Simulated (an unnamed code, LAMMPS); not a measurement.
## Crystalline Si, 1000 atoms, one frame of classical dynamics at 600 K, cell scaled from the potential's lattice parameter to the PBE one and held

Cell 27.35 × 27.35 × 27.35 Å, Si1000, 1000 atoms. Prepared with modified Tersoff potential of Kumagai et al. (Si.tersoff.mod) (LAMMPS): 30 ps at 600 K at fixed volume, last frame. 

Method: PBE, support functions at accuracy medium on the grid of 420 eV (PAW; the unnamed code).

Basis: localised support functions (accuracy medium) on a full density matrix. k-points: zone centre alone; occupations: Fermi-Dirac, 0.052 eV; spin polarisation not allowed. Spin-orbit coupling is left out.

```yaml
energy of this one frame (with the electrons' smearing term) over the static perfect crystal, per atom: 58 meV/atom
Kohn-Sham gap of the cell on its k-mesh: 0.44 eV
coordination (neighbours within 2.767 Å): 100.0 % 4-fold
Si-Si bonds, mean ± spread: 2.374 ± 0.068 Å
bond angles, mean ± spread: 109.4° ± 4.0°
pressure (static part): 0.34 GPa
cost_of_the_final_run: about 2.0 core-hours (a rough figure), 12 SCF iterations, 19 GiB
```
